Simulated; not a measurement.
## Step by step: formation energy of the neutral Sb_Si in Si (diamond, Fd-3m)

This concerns the formation energy of the neutral Sb_Si in Si (diamond, Fd-3m). Reaction: Sb (R-3m) + 215 Si (diamond) → cell A.

A: a supercell of 216 sites of Si (diamond, Fd-3m) with Sb on a Si site (4 Si at 2.57 Å); an odd number of electrons; spin state with PBE: no moments.

Setting: static, neutral cells (PAW) whose structures rest at the PBE+D3(BJ) level. The program runs with its default PAW set. Other levels take these structures. The lattices are those relaxed with PBE+D3(BJ), so at other levels the solids can be strained. Larger cells are relaxed from a start prepared with the learned potential CHGNet till forces fall under 0.03 eV/Å, which some starts already meet. A dispersion term (D3(BJ), or D4 for r2SCAN) was computed beside these levels and is taken off wherever the name lacks it. Space groups of crystals are read within 0.01 Å. The runs are scalar-relativistic, without spin-orbit coupling. Mesh and cell size may move defect energies by 0.1 eV or more.

Total energies of the cells in eV, at zero smearing width. They compare only within one column; the weights balance every element.

| cell | atoms | weight | PBE |
|---|---|---|---|
| A: Si:Sb_Si | 216 | +1 | -143178.37682 |
| Sb (R-3m) | 2 | −1/2 | -12968.94993 |
| Si (diamond) | 216 | −215/216 | -137330.85570 |

PBE: (-143178.37682) − 1/2 × (-12968.94993) − 215/216 × (-137330.85570) = 1.163 eV.

What follows from the PBE value: With the reservoirs of the reaction as written, and without entropy terms or charged states, the share of sites that hold the defect in equilibrium is exp(−1.16 eV/k_BT) = 1.4×10^-6 at 1000 K.
